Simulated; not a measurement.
Surface energy of the (211) surface of fcc Rh in its 1x1 cell, outermost plane spacing 0.78 Å in the ideal cut, worked from total energies, which count from the potentials' own zero.

All values below come from PBE (plane waves to 420 eV, PAW).

Slab: 14 atoms, 10.2 Å thick at the start (thin: gaps and levels are the slab's own); k 14x6x1, smearing 0.1 eV, dipole-corrected; all atoms relaxed; symmetry of the start imposed; no spin, no spin-orbit, no U.

```
quantity                                             value
------------------------------------------  --------------
slab, Rh14                                  -89635.1145 eV
bulk cell, Rh, on the slab's in-plane mesh   -6402.8886 eV
area of one face                                 17.966 Å²
```

### Question
What surface energy follows, as the mean over the slab's two faces?

### Answer
the slab holds N = 14 bulk cells, so E(slab) − N·E(bulk) = 5.327 eV. Divided by 2A = 35.93 Å² this is 148.2 meV/Å², and with 1 eV/Å² = 16.02 J/m², γ = 2.38 J/m².
